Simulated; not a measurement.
Starting geometry of a relaxation of a model of amorphous In11Ga11Zn11O47 on bcc Mo (110), as a machine-learned potential (CHGNet) left it. It is a model cell: composition and starting density were chosen by hand.

```xyz
128
Lattice="9.4825 0.0000 0.0000 0.0000 8.9401 0.0000 0.0000 0.0000 21.0658" Properties=species:S:1:pos:R:3 pbc="T T T"
Mo     9.4027     0.0477     0.5170
Mo     1.4651     2.3591     0.0144
Mo     0.0236     4.5461     0.5039
Mo     1.5749     6.7315     0.2172
Mo     2.9949     0.1430     0.3872
Mo     4.8342     2.2601     0.3818
Mo     3.1863     4.3596     0.3190
Mo     4.7206     6.7251     0.3836
Mo     6.1810     8.8098     0.4031
Mo     7.9362     2.1857     0.4109
Mo     6.4645     4.5534     0.2995
Mo     7.9825     6.8117     0.1612
Mo     1.5419     0.0317     2.5123
Mo     0.0029     2.2664     2.5413
Mo     1.5891     4.4792     2.5198
Mo     9.4582     6.7120     2.4926
Mo     4.6713     0.0308     2.5526
Mo     3.1146     2.2648     2.4698
Mo     4.7492     4.4768     2.5314
Mo     3.1208     6.7004     2.5014
Mo     7.8328     8.9309     2.5579
Mo     6.3083     2.2669     2.5791
Mo     7.8778     4.5059     2.5467
Mo     6.3083     6.6947     2.5293
Mo     9.4267     8.9336     4.7374
Mo     1.5626     2.2456     4.7863
Mo     9.4641     4.4721     4.7686
Mo     1.5439     6.6990     4.7545
Mo     3.1047     0.0165     4.7426
Mo     4.7082     2.2772     4.8362
Mo     3.1489     4.4587     4.7965
Mo     4.6861     6.6762     4.7916
Mo     6.2668     0.0101     4.7549
Mo     7.8665     2.2647     4.8057
Mo     6.2529     4.4740     4.8616
Mo     7.8535     6.6810     4.8033
Mo     1.5045     8.9031     6.8906
Mo     9.4585     2.1818     6.9593
Mo     1.5518     4.4594     6.9185
Mo     9.4587     6.6811     6.9599
Mo     4.6673     0.0133     6.8233
Mo     3.1251     2.2102     7.1138
Mo     4.6033     4.4680     7.1432
Mo     3.0655     6.7040     6.9991
Mo     7.8374     8.9310     6.8691
Mo     6.3265     2.1846     7.1190
Mo     7.9129     4.4523     6.9978
Mo     6.2253     6.7662     7.0500
In     9.3950     8.7043     9.2803
In     1.4943     5.5718    15.5557
In     8.3789     3.0676    10.1767
In     8.7980     3.0829    13.8797
In     3.4825     2.1021    18.0878
In     7.4583     0.4025    12.4635
In     4.7408     2.7698    10.3338
In     9.4111     8.6378    15.2983
In     1.4081     5.4246     9.6595
In     6.2901     1.9028    15.6088
In     7.7767     5.6828    17.5986
Ga     1.6865     4.9631    18.5660
Ga     8.8892     6.1299    12.6580
Ga     7.9996     0.0155    18.4433
Ga     4.3492     1.0908    12.9460
Ga     2.5655     2.6346    14.9352
Ga     1.3777     2.0499    11.7729
Ga     0.1661     2.4717    17.5481
Ga     1.6920     7.8013    12.0615
Ga     6.5725     2.6844    18.4321
Ga     6.5308     7.3246    14.8324
Ga     3.0455     8.9196     9.1069
Zn     5.1714     8.0568    17.8224
Zn     1.8179     8.2221    17.9013
Zn     3.0860     4.5487    12.5349
Zn     6.0549     8.9023     9.2866
Zn     3.4883     8.4346    15.3410
Zn     6.3964     4.6353    12.8392
Zn     4.5649     7.0251    12.9577
Zn     4.4019     6.2899    10.1424
Zn     4.5456     5.0509    16.1697
Zn     4.8542     5.3004    19.0833
Zn     7.7081     6.3269    10.1632
O      2.4942     6.1656    11.5081
O      0.2494     5.0077    13.9264
O      0.1137     0.4817    17.4946
O      1.0115     3.4777    10.5584
O      7.9602     4.6801    11.6478
O      1.5220     0.3441    10.9241
O      7.9618     7.2017    15.9652
O      4.7464     6.7745    15.0181
O      3.5501     0.0548    17.3072
O      5.6973     6.1845    17.5124
O      3.1848     1.9119     9.1670
O      6.5033     2.1421     9.2262
O      1.2411     2.1094    13.7567
O      6.1406     6.7542     9.0738
O      3.2509     2.5414    12.0526
O      8.1032     1.1449    14.6031
O      7.9244     2.9335    17.0393
O      7.5762     8.5125    10.5528
O      8.0367     7.2120    19.1157
O      4.3354     8.2819    10.3361
O      4.8502     5.3598    12.0018
O      1.5982     6.7804    19.2189
O      6.8026     3.5604    14.3624
O      2.8769     5.4111    17.1206
O      0.2323     5.0589    17.2221
O      5.1467     3.1538    17.0129
O      3.3261     4.0850    19.3317
O      3.0688     4.3860    14.5263
O      4.0804     1.5407    14.7965
O      5.8728     8.8526    13.8204
O      6.7717     4.4243    19.2575
O      0.8271     3.2331    19.1778
O      8.0084     4.7366     8.9533
O      1.8638     2.5535    16.6695
O      5.1240     1.9204    19.4494
O      2.3099     1.0091    19.6928
O      0.2089     7.8451    13.2453
O      5.7648     1.7292    11.9167
O      7.1431     6.5840    13.2364
O      3.2162     8.4692    13.1064
O      1.6806     7.6873    15.8191
O      8.8428     1.9508    11.9812
O      0.0785     6.7000    10.8820
O      4.4806     4.5286     9.1969
O      6.5451     0.4622    17.2996
O      5.1464     7.9708    19.8656
O      7.8954     1.6231    19.4792
```

Level of theory: PBE, scalar-relativistic without spin-orbit coupling (plane waves to 420 eV, PAW). Sampling: a 2×2×1 Γ-centred mesh; Fermi-Dirac width 0.1 eV; no spin polarisation. The cell may change along c alone.

Cut-offs for bonds: Mo-Mo 3.04 Å, Mo-In 3.08 Å, Mo-Ga 2.86 Å, Mo-Zn 2.86 Å, Mo-O 2.42 Å, In-In 3.12 Å, In-Ga 2.90 Å, In-Zn 2.90 Å, In-O 2.68 Å, Ga-Ga 2.68 Å, Ga-Zn 2.68 Å, Ga-O 2.40 Å, Zn-Zn 2.68 Å, Zn-O 2.54 Å, O-O 1.58 Å. Two cations that share two anions don't count as bonded, nor two that share one unless they lie closer than Mo-Mo 2.95 Å, Mo-In 3.00 Å, Mo-Ga 2.78 Å, Mo-Zn 2.78 Å, In-In 3.04 Å, In-Ga 2.82 Å, In-Zn 2.82 Å, Ga-Ga 2.61 Å, Ga-Zn 2.61 Å, Zn-Zn 2.61 Å.

Problem. What does the relaxation do?

Solution. The energy falls by 49 meV/atom in 33 steps, and the largest force component goes from 1.63 to 0.028 eV/Å. Self-consistency was reached. The volume changes by -2.2 %, to 1746.7 Å³ (the energy change holds a step of up to some meV/atom where a fresh plane-wave basis is taken at the new cell). Stress components of up to 1.1 GPa stay. Mean coordination at one set of cut-offs (metal atoms count anions alone where O, N, F or Cl are present; crystal and film together): Mo 0.33 to 0.54, In 4.82 to 5.09, Ga 4.45 to 4.55, Zn 4.36 to 4.09, O 3.53 to 3.77.

Problem. Which 6 atoms move most, and how (Å, apart from the cell's own change and a common shift)?

Solution. 
```tsv
atom	dx	dy	dz
O114	1.38	0.69	-0.58
O95	0.59	-1.13	-0.38
O125	-0.61	-0.93	-0.59
O113	-0.85	-0.23	0.65
O92	0.70	-0.76	-0.27
O102	-0.04	-0.69	-0.75
```
